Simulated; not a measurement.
An input (DFT with PBE, PAW potentials and a 420 eV plane-wave cutoff, no spin-orbit coupling):

Input:
```yaml
crystal:
  lattice:
    - [0.0415775842, 3.2037214182, 3.2261957881]
    - [3.2981137715, 0.0454303333, 3.222343039]
    - [3.3021270518, 3.2038819495, 0.041417053]
  atoms:
    - { symbol: Ge, position: [0, 0, 0] }
    - { symbol: Mg, position: [0.25, 0.25, 0.25] }
    - { symbol: Mg, position: [0.75, 0.75, 0.75] }
basis: { ecutwfc: 420, ecutrho_ratio: 4, xc_grid: 2, fft_grid_basis: typed }
kpoints: { mp_grid: { grid: [9, 9, 9] } }
hamiltonian:
  xc: pbe
  dispersion: none
  pseudopotentials: { kind: paw }
scf: { occupations: { method: fermi_dirac, width: 0.05 }, convergence: { dr2_threshold: 0.0000000003 } }
relax: { f_tol: 0.005, max_steps: 50 }
output: { forces: true, stress: true }
checkpoint: { write: state.ck, write_every: 1000 }
```

Q: Which symmetry and how many k-points will the program report, and about how many plane waves at Γ?

A: Space group P-1 (ITA 2) with 2 operations, k-points 365 of 729, and 1303 plane waves at Γ.

Q: And the final pressure?

A: -0.44 GPa (compression positive).

The cells carry an imposed strain or load. No phonon test of stability was made. The final runs are not spin-polarised. The cell was made from Mg$_{2}$Ge in the anti-fluorite structure (space group Fm-3m, No. 225) by this change: strain tensor (xx, yy, zz, yz, xz, xy) = (+2.14, −0.92, −0.22, +0.71, +0.59, +0.71) %.
